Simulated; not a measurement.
Start of a relaxation of cubic BaZrO3 (0 0 1) on zinc-blende InAs (0 0 1) (film strained to the substrate, started from cuts of the bulks and a machine-learned relaxation; slabs As5In6 and Ba2Zr3O8, which can lie off the formulas), prepared with a machine-learned potential:

```xyz
24
Lattice="4.3739 0.0000 -0.0157 0.0000 4.3739 -0.0075 1.7181 0.6794 29.6222" Properties=species:S:1:pos:R:3 pbc="T T T"
As     4.1624     2.1042     3.1554
As     4.3423     2.1736     9.3526
As     2.1505     4.3550     6.2782
As     4.3269     2.3942    15.6178
As     2.1504     4.3685    12.4506
In     4.3375     4.2497     4.7672
In     1.9630     2.8321     1.8400
In     4.3364     4.3618    10.8879
In     2.1522     2.1774     7.8224
In     4.3175     4.6002    17.1475
In     2.1345     2.1803    13.9881
Ba     2.1600     4.5944    21.7806
Zr     4.3758     2.4156    19.7764
O      2.0350     2.4267    19.8758
O      4.2872     4.6383    19.6379
O      4.2522     2.4846    21.7639
Ba     2.2155     4.5631    26.0977
Zr     4.3774     2.3861    23.8915
O      2.0964     2.4532    23.8673
O      4.3110     4.6661    23.8406
O      4.2798     2.4974    25.9621
Zr     4.4341     2.3569    27.9788
O      2.1008     2.4389    27.9364
O      4.3480     4.6842    27.9320
```

Method: PBE (plane waves to 420 eV, PAW). Spin–orbit coupling is left out; the runs are not spin-polarised. Its k-point mesh 5×5×1, Fermi–Dirac width 0.05 eV.

Held fixed: cell quantities a, b, gamma; free forces relaxed under 0.04 eV/Å.

What does it relax into, and how much energy is released?

The energy falls by 1.422 eV, and the end has space group P1.

```xyz
24
Lattice="4.3738 0.0011 0.0352 0.0004 4.3702 -0.1802 2.0584 -0.4929 28.3540" Properties=species:S:1:pos:R:3 pbc="T T T"
As     4.5558     1.0494     2.9830
As     4.5243     1.3425     9.2075
As     2.3659     3.4022     6.0084
As     4.4922     1.6102    15.5271
As     2.3005     3.6587    12.1920
In     4.5663     3.2950     4.4661
In     2.3703     1.8115     1.4921
In     4.4992     3.5919    10.6485
In     2.3503     1.2810     7.6307
In     2.9946     3.8346    16.4578
In     2.3221     1.5381    13.8245
Ba     2.5430     3.9718    20.5380
Zr     4.7184     1.7234    18.5394
O      2.3462     1.7450    18.4731
O      4.4401     3.9326    18.3938
O      4.5492     1.8413    20.5082
Ba     2.5333     4.1179    24.7913
Zr     4.6996     1.8476    22.6552
O      2.3846     1.9057    22.5327
O      4.5988     4.1137    22.4611
O      4.5404     2.0201    24.6789
Zr     4.7398     1.9813    26.7238
O      2.3485     2.0598    26.5892
O      4.6237     4.3000    26.5532
```
